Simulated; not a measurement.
(Al,Ga)As: AlGaAs₂

A 64-atom cell of (Al,Ga)As started in the zinc blende structure, site fractions Al 0.500, Ga 0.500, short-range order -0.23 among the nearest mixed sites of the first mixed sublattice (0 is random, a negative value favours unlike neighbours), space group P1 at the end.

The mixing enthalpy is taken against the end members in the zinc blende type, relaxed in the same cell and mesh.

These are PBE (plane waves to 420 eV, PAW) values and carry that method's errors. No spin–orbit coupling; PBE gaps are too small against experiment. Its k-point mesh 2×2×2 shifted by 0.5, 0.5, 0.5, Fermi–Dirac width 0.01 eV.

- volume per atom = 23.61 Å³
- Al–As bonds (within 1.22 times the sum of covalent radii) = 2.480 Å on average, from 2.479 to 2.481 (64)
- As–Ga bonds (within 1.22 times the sum of covalent radii) = 2.489 Å on average, from 2.486 to 2.491 (64)
- mixing enthalpy per site of the mixed sublattice = 7 meV
- departure of the mean lattice parameter from Vegard's line = under 0.15 %, inside the noise of the relaxations
- PBE gap over the mesh and listed points off it = 0.93 eV

```yaml
crystal:
  lattice:
    - [11.47073, 0.00022, -0.00023]
    - [0.00022, 11.47951, 0.00005]
    - [-0.00023, 0.00005, 11.47317]
  atoms:
    - { symbol: Al, position: [0.49987, 0.00002, 0.00004] }
    - { symbol: Al, position: [0.74997, 0.25019, 0.99995] }
    - { symbol: Ga, position: [0.74996, 0.00008, 0.24993] }
    - { symbol: Al, position: [0.99991, 0.00006, 0.99995] }
    - { symbol: Al, position: [0.25029, 0.24977, 0.00007] }
    - { symbol: Ga, position: [0.50000, 0.50003, 0.99997] }
    - { symbol: Ga, position: [0.74999, 0.75000, 0.99996] }
    - { symbol: Ga, position: [0.24997, 0.00009, 0.25003] }
    - { symbol: Ga, position: [0.50010, 0.25005, 0.25006] }
    - { symbol: Al, position: [0.75009, 0.50016, 0.25008] }
    - { symbol: Al, position: [0.50031, 0.00000, 0.50022] }
    - { symbol: Al, position: [0.74995, 0.24999, 0.50019] }
    - { symbol: Ga, position: [0.75006, 0.99996, 0.75001] }
    - { symbol: Ga, position: [0.99996, 0.50007, 0.00002] }
    - { symbol: Ga, position: [0.24994, 0.74986, 0.00006] }
    - { symbol: Ga, position: [0.99999, 0.25002, 0.24996] }
    - { symbol: Al, position: [0.25011, 0.49986, 0.24998] }
    - { symbol: Al, position: [0.49998, 0.75001, 0.24994] }
    - { symbol: Al, position: [0.99988, 0.99989, 0.49969] }
    - { symbol: Ga, position: [0.24995, 0.25015, 0.49989] }
    - { symbol: Ga, position: [0.49997, 0.49999, 0.49994] }
    - { symbol: Ga, position: [0.75002, 0.74999, 0.49998] }
    - { symbol: Ga, position: [0.24995, 0.00009, 0.75000] }
    - { symbol: Al, position: [0.50015, 0.24981, 0.75024] }
    - { symbol: Al, position: [0.75000, 0.49975, 0.75012] }
    - { symbol: Al, position: [0.99975, 0.74987, 0.25006] }
    - { symbol: Al, position: [0.99982, 0.49983, 0.50009] }
    - { symbol: Ga, position: [0.25001, 0.74995, 0.50001] }
    - { symbol: Ga, position: [0.99997, 0.25009, 0.75003] }
    - { symbol: Ga, position: [0.24990, 0.50003, 0.74991] }
    - { symbol: Al, position: [0.50017, 0.75007, 0.74972] }
    - { symbol: Al, position: [0.00016, 0.75001, 0.75015] }
    - { symbol: As, position: [0.62501, 0.12507, 0.12424] }
    - { symbol: As, position: [0.87426, 0.37506, 0.12500] }
    - { symbol: As, position: [0.87494, 0.12512, 0.37564] }
    - { symbol: As, position: [0.12490, 0.12504, 0.12431] }
    - { symbol: As, position: [0.37451, 0.37498, 0.12499] }
    - { symbol: As, position: [0.62502, 0.62497, 0.12566] }
    - { symbol: As, position: [0.87566, 0.87501, 0.12498] }
    - { symbol: As, position: [0.37546, 0.12468, 0.37539] }
    - { symbol: As, position: [0.62576, 0.37504, 0.37498] }
    - { symbol: As, position: [0.87535, 0.62460, 0.37474] }
    - { symbol: As, position: [0.62469, 0.12541, 0.62474] }
    - { symbol: As, position: [0.87461, 0.37531, 0.62470] }
    - { symbol: As, position: [0.87493, 0.12510, 0.87567] }
    - { symbol: As, position: [0.12489, 0.62497, 0.12578] }
    - { symbol: As, position: [0.37564, 0.87501, 0.12500] }
    - { symbol: As, position: [0.12489, 0.37572, 0.37497] }
    - { symbol: As, position: [0.37507, 0.62497, 0.37430] }
    - { symbol: As, position: [0.62435, 0.87499, 0.37495] }
    - { symbol: As, position: [0.12451, 0.12474, 0.62454] }
    - { symbol: As, position: [0.37544, 0.37463, 0.62536] }
    - { symbol: As, position: [0.62510, 0.62487, 0.62566] }
    - { symbol: As, position: [0.87576, 0.87498, 0.62501] }
    - { symbol: As, position: [0.37543, 0.12529, 0.87533] }
    - { symbol: As, position: [0.62528, 0.37467, 0.87469] }
    - { symbol: As, position: [0.87499, 0.62497, 0.87429] }
    - { symbol: As, position: [0.12426, 0.87493, 0.37486] }
    - { symbol: As, position: [0.12421, 0.62494, 0.62494] }
    - { symbol: As, position: [0.37567, 0.87505, 0.62496] }
    - { symbol: As, position: [0.12531, 0.37466, 0.87542] }
    - { symbol: As, position: [0.37541, 0.62538, 0.87454] }
    - { symbol: As, position: [0.62426, 0.87503, 0.87502] }
    - { symbol: As, position: [0.12435, 0.87505, 0.87510] }
```
